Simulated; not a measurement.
A user runs the unnamed code on a (111) slab of AgCl (cut from a parent of space group no. 225; 16 atoms in the cell) and asks whether the run is sound. The aim is a self-consistent single point with DFT, PBE, plane waves, PAW files.

Cell that was meant: a = 7.7246 Å, b = 7.7246 Å, c = 20.8024 Å, α = 90.00°, β = 90.00°, γ = 60.00°.

Part of the input:

Unnamed-code input:
```yaml
    - { symbol: Cl, position: [0.970301, 0.970301, 0.538476] }
    - { symbol: Cl, position: [0.470301, 0.970301, 0.538476] }
    - { symbol: Cl, position: [0.970301, 0.470301, 0.538476] }
basis:
  ecutwfc: 65.0
kpoints:
  mp_grid: { grid: [3, 3, 1] }
hamiltonian:
```

The program printed (abridged):

```
   [... lines left out ...]
Bands: 125, of which v1, the nominal top of the filled ones, is band 104 counted from 1 (103 counted from 0)
Symmetry: 24 space group operations
Space group: P3m1 (ITA 156), of the structure as read, at distance tolerance 1.0e-4 Å
k-points: 3 of 9 (time reversal used)
Initial density: superposition of atomic densities (neutral atoms: chi_scale 0, normalization atom)
Initial wavefunctions: pseudopotential atomic-orbital guess
Eigensolver: davidson
Functional: x = pbe(κ = 0.804, μ = 0.2195149727645171), c = pbe(β = 0.06672455060314922)
SCF iter   1: F=—  HF=-67188.251760 eV  |F-HF|=—  |Δ(HF+E_count)|=         —  Δρ=6.78e-1  dr2=9.89e3  ethr=3.10e-3  ⟨swp⟩=10.0  Hψ=1919  notcnv=0
all-band conjugate gradients solve this SCF's bands
preconditioner: auto → LDOS
SCF iter   2: F=—  HF=-63768.930766 eV  |F-HF|=—  |Δ(HF+E_count)|=    3.42e3  S|Δr|=    0.00e0  Δρ=1.22e-1  dr2=2.81e2  ethr=3.10e-3  ⟨swp⟩=11.3  Hψ=4012  notcnv=1  defer=20
   [... lines left out ...]
SCF iter  13: F=—  HF=-63673.313450 eV  |F-HF|=—  |Δ(HF+E_count)|=   8.17e-7  S|Δr|=    0.00e0  Δρ=1.50e-5  dr2=4.79e-6  ethr=9.55e-9  ⟨swp⟩=1.0  Hψ=336  notcnv=0  defer=39
SCF iter  14: F=—  HF=-63673.313450 eV  |F-HF|=—  |Δ(HF+E_count)|=   5.53e-8  S|Δr|=    0.00e0  Δρ=2.30e-6  dr2=1.25e-7  ethr=2.30e-9  ⟨swp⟩=2.0  Hψ=506  notcnv=0  defer=39
SCF iter  15: F=-63673.313450 eV  HF=-63673.313450 eV  |F-HF|=2.48e-8  |Δ(HF+E_count)|=   7.62e-9  S|Δr|=    0.00e0  Δρ=1.18e-6  dr2=3.51e-8  ethr=4.81e-11  ⟨swp⟩=55.7  Hψ=3003  notcnv=0
SCF 1 converged in 15 iterations: F = -63673.313450 eV  dr2 = 3.51e-8
Stability not checked (fill_not_monotonic)
Free energy (F): -63673.313450 eV
Internal energy: -63673.350463 eV  (E = F + TS)
E sigma→0 (E₀):  -63673.325787 eV
Entropy (-TS):   0.037013 eV (2.313 meV/atom)
Fermi energy:    -5.904056 eV
--- Forces (eV/Å), atoms counted from 1 ---
  atom   1  Ag    -0.00000000    -0.00000000    -2.13914323
  atom   2  Ag    -0.00000000     0.00000000    -2.13914323
  atom   3  Ag    -0.00000000    -0.00000000    -2.13914323
   [... lines left out ...]
  atom  16  Cl     0.00000000     0.00000000     0.35508240
--- Stress (GPa, compression-positive) ---
      -24.971749      -0.000000      -0.000000
       -0.000000     -24.971749      -0.000000
       -0.000000      -0.000000     -29.458729
  P = ⅓ Tr σ = -26.4674 GPa (-264.674 kbar)
  The stress holds the Pulay correction. Without it, at fixed plane waves, as pw.x and ABINIT print it: P = -1018.3477 GPa
```

**Question.** Is this run sound? If not, what is wrong?

**Answer.** The run is not sound. The fault is a basis or grid far too coarse for these potentials. Far below the cutoff that the potentials were made for, the basis cannot represent the orbitals near the nuclei, and energies, forces and above all the stress go wrong. To fix it, restore the cutoff that the potentials need and check convergence. The run converged in 15 iterations without an error; against the sound input the free energy goes up by 356 eV/atom and the largest force goes from 1.374 to 7.129 eV/Å.

The sound input it was made from differs as follows (other fixes are possible):
```diff
-basis:
-  ecutwfc: 65.0
```

With that input, the run converged in 16 iterations: free energy E − TS (on the zero of these files) -69362.0060 eV; Fermi level (on the code's own zero) -1.26 eV; pressure averaged over the cell with its vacuum -0.41 GPa; largest force (vector length) 1.374 eV/Å (DFT, PBE, plane waves, PAW files).

On the sound input: the starting cell comes from a database of computed structures (which also holds hypothetical and non-ambient phases and stackings), without a prior relaxation at this level. The slab is cut from that crystal, and its faces are unrelaxed. Its lattice was rescaled in the plane by a random factor within 2.5 % of one. Spin polarisation is off, though cut faces can carry moments; the slab shows no gap. The two faces of this cut differ, and no dipole correction was used. Forces in this geometry exceed 1 eV/Å.
